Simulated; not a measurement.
Structures of equal composition on the (111)A surface of zinc-blende InP (In plane on top): 2x2 Al adatom at H3; 2x2 Al adatom at T4. The slabs share one bottom face, and each structure is named by its start. These are constructed structures in small cells; real faces may alloy, dewet or reconstruct in larger ones, and not all known structures of the face are among them. Slabs of about 15 Å with all that they carry, Fermi-Dirac smearing of 0.025 eV. Bottom of the slabs: H caps. Relaxed from the named starts with such symmetry as they have, on meshes of like density; energies extrapolated to zero smearing; no spin-orbit coupling, no U. Spin-polarised runs, if any, are marked in brackets, and their order is one that fits the cell; the others ran without spin.

Host crystal: zinc-blende InP, with a band gap (PBE, scalar-relativistic without spin-orbit coupling).

The numbers are results of PBE (plane waves to 420 eV, PAW), not measurements.

Task: Order them by energy per 1x1 cell (lowest first) at the level PBE.

Result: 2x2 Al adatom at T4 (0.000 eV, a narrow gap of 0.13 eV by band count), 2x2 Al adatom at H3 (0.031 eV, gap 0.31 eV on the mesh)
